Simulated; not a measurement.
# A computed series for HfSi2: response to strain

Take HfSi2 (space group Cmcm, No. 63) as the base.

```
CELL_PARAMETERS angstrom
      1.84139    -7.29901     0.00000
      1.84139     7.29901     0.00000
      0.00000     0.00000     3.65821
ATOMIC_POSITIONS crystal
  Si 0.94568 0.05432 0.75000
  Si 0.05432 0.94568 0.25000
  Si 0.24976 0.75024 0.75000
  Si 0.75024 0.24976 0.25000
  Hf 0.60551 0.39449 0.75000
  Hf 0.39449 0.60551 0.25000
```

Cartesian axes are those of the cell as printed.

Strains are applied to the cell and any free atomic positions relax; under biaxial strain the out-of-plane vector relaxes too.

Levels (PAW): PBE (420 eV, no SOC); PBEsol (420 eV, scalar-relativistic without spin-orbit coupling).

The base cell above is that of PBE; each level relaxes its own structures.

Notes on the quantities. pressure: mean of the normal stresses, compression positive.

```json
[
 {"case": "biaxial strain −3.92 %, plane normal [001], relaxed out of plane", "pressure, PBE": "6.9 GPa", "pressure, PBEsol": "7.3 GPa"},
 {"case": "biaxial strain −3.18 %, plane normal [001], relaxed out of plane", "pressure, PBE": "5.5 GPa", "pressure, PBEsol": "5.9 GPa"},
 {"case": "biaxial strain +2.12 %, plane normal [001], relaxed out of plane", "pressure, PBE": "-3.1 GPa", "pressure, PBEsol": "-3.3 GPa"},
 {"case": "biaxial strain +4.68 %, plane normal [001], relaxed out of plane", "pressure, PBE": "-6.1 GPa", "pressure, PBEsol": "…"},
 {"case": "isotropic strain −2.96 %", "pressure, PBE": "14.3 GPa", "pressure, PBEsol": "…"},
 {"case": "isotropic strain +4.33 %", "pressure, PBE": "-12.8 GPa", "pressure, PBEsol": "…"},
 {"case": "uniaxial strain ε_xx = +0.65 %", "pressure, PBE": "-0.9 GPa", "pressure, PBEsol": "-0.9 GPa"},
 {"case": "uniaxial strain ε_yy = +3.10 %", "pressure, PBE": "-3.2 GPa", "pressure, PBEsol": "-3.4 GPa"},
 {"case": "uniaxial strain ε_zz = −4.46 %", "pressure, PBE": "7.6 GPa", "pressure, PBEsol": "…"},
 {"case": "uniaxial strain ε_zz = +1.77 %", "pressure, PBE": "-2.4 GPa", "pressure, PBEsol": "-2.7 GPa"},
 {"case": "strain tensor (xx, yy, zz, yz, xz, xy) = (−1.73, −2.01, −2.60, −1.90, −0.23, +0.12) %", "pressure, PBE": "10.1 GPa", "pressure, PBEsol": "…"},
 {"case": "tensor shear ε_xz = +2.42 %", "pressure, PBE": "0.6 GPa", "pressure, PBEsol": "…"}
]
```

### Question
What belongs in the blanks?

### Answer

- biaxial strain +4.68 %, plane normal [001], relaxed out of plane, pressure, PBEsol: -6.5 GPa
- isotropic strain −2.96 %, pressure, PBEsol: 15.4 GPa
- isotropic strain +4.33 %, pressure, PBEsol: -13.8 GPa
- uniaxial strain ε_zz = −4.46 %, pressure, PBEsol: 8.2 GPa
- strain tensor (xx, yy, zz, yz, xz, xy) = (−1.73, −2.01, −2.60, −1.90, −0.23, +0.12) %, pressure, PBEsol: 10.8 GPa
- tensor shear ε_xz = +2.42 %, pressure, PBEsol: 0.6 GPa

The two levels differ by at most about 1.1 GPa. They put the cases in the same order.

Without a gap, meshes like the base's 13×13×13 leave anisotropic stresses uncertain by several tenths of a GPa, and small strain energies with them. Whether these cells are dynamically stable was not tested. All final runs are without spin polarisation.
